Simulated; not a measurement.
Response to strain in ZrB2

Consider ZrB$_{2}$ (space group P6/mmm, No. 191; a = 3.155 Å, c = 3.506 Å; relaxed with 0.1 eV smearing). Axes: x lies along a and z along c of the hexagonal cell.

Strains are applied to the cell and any free atomic positions relax.

Computed with plane-wave PAW DFT at the PBEsol level (unnamed code 420 eV), scalar-relativistic without spin-orbit coupling.

Candidates:
(a) uniaxial strain ε_xx = −1.50 %
(b) uniaxial strain ε_xx = −2.50 %
(c) uniaxial strain ε_xx = +0.50 %

Notes on the quantities. energy relative to the base: free energy F.

Problem. Order them by energy relative to the base, lowest first.

Solution. (c) uniaxial strain ε_xx = +0.50 % (+0.5 meV/atom), (a) uniaxial strain ε_xx = −1.50 % (+4.3 meV/atom), (b) uniaxial strain ε_xx = −2.50 % (+12 meV/atom)

Stability against distortions was not tested. The final runs are not spin-polarised.
